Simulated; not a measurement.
## PbS: response to strain

The parent structure is PbS (space group Cmcm, No. 63; a cell from a computed database, its experimental status unchecked; a molecular crystal).

```xyz
4
Lattice="2.0559 -5.8133 0.0000 2.0559 5.8133 0.0000 0.0000 0.0000 4.2682" Properties=species:S:1:pos:R:3 pbc="T T T"
Pb     2.0559    -4.3389     3.2011
Pb     2.0559     4.3389     1.0670
S      2.0559    -1.6351     3.2011
S      2.0559     1.6351     1.0670
```

Cartesian axes are those of the cell as printed.

Strains are applied to the cell and any free atomic positions relax.

All numbers come from Kohn–Sham DFT with the PBE-D3(BJ) functional, run with PAW and 420 eV plane waves, without spin-orbit coupling.

Candidates:
(a) isotropic strain +0.65 %
(b) uniaxial strain ε_yy = −0.23 %
(c) isotropic strain −1.30 %

For the base:

```
Item       Result
--------  -------
Band gap  1.06 eV
```

### Question
Order them by band gap, lowest first.

### Answer
(c) isotropic strain −1.30 % (0.96 eV), (b) uniaxial strain ε_yy = −0.23 % (1.06 eV), (a) isotropic strain +0.65 % (1.09 eV)

Spin-orbit coupling, missing from the scalar runs, can matter with Pb. Stability against distortions was not tested. The program warned that a D3 coordination switch lies within reach, so dispersion energies are less smooth here. This is not the structure that PbS has at room temperature and ambient pressure.
